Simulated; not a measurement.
The reference is a 16-atom supercell of AlP in the zinc blende structure (space group F-43m, No. 216) at its relaxed geometry.

```yaml
crystal:
  lattice:
    - [0.00000, 5.47862, 5.47862]
    - [5.47862, 0.00000, 5.47862]
    - [5.47862, 5.47862, 0.00000]
  atoms:
    - { symbol: P, position: [0.12500, 0.12500, 0.12500] }
    - { symbol: P, position: [0.12500, 0.12500, 0.62500] }
    - { symbol: P, position: [0.12500, 0.62500, 0.12500] }
    - { symbol: P, position: [0.12500, 0.62500, 0.62500] }
    - { symbol: P, position: [0.62500, 0.12500, 0.12500] }
    - { symbol: P, position: [0.62500, 0.12500, 0.62500] }
    - { symbol: P, position: [0.62500, 0.62500, 0.12500] }
    - { symbol: P, position: [0.62500, 0.62500, 0.62500] }
    - { symbol: Al, position: [0.00000, 0.00000, 0.00000] }
    - { symbol: Al, position: [0.00000, 0.00000, 0.50000] }
    - { symbol: Al, position: [0.00000, 0.50000, 0.00000] }
    - { symbol: Al, position: [0.00000, 0.50000, 0.50000] }
    - { symbol: Al, position: [0.50000, 0.00000, 0.00000] }
    - { symbol: Al, position: [0.50000, 0.00000, 0.50000] }
    - { symbol: Al, position: [0.50000, 0.50000, 0.00000] }
    - { symbol: Al, position: [0.50000, 0.50000, 0.50000] }
```

Level of theory: plane-wave PAW DFT at the r2SCAN level (unnamed code 500 eV), no SOC.

Base values:

* **Mean distance from the defect site to its nearest host atoms**: 2.37 Å
* **Pressure**: 0.0 GPa

One thing is altered: a neutral Al on a P site (antisite), atoms relaxed at fixed cell, starting from a slightly rattled geometry.

Question: What happens to the mean distance from the defect site to its nearest host atoms and pressure?

Answer: The mean distance from the defect site to its nearest host atoms goes up by 0.12 Å (2.37 Å → 2.49 Å); the pressure goes from zero to 3.0 GPa.

The magnetic state is the one reached from the starting moments; the real material's order can differ, and small cells can't hold many antiferromagnetic ones. In so small a cell the defect repeats every few ångströms: this is an ordered compound, not a dilute defect. A case with no gap was solved on a k-mesh chosen for an insulator, which is coarse for it. The defect cell is spin-polarised and ends with 0.3 μB, a fractional moment that hangs on the mesh and smearing.
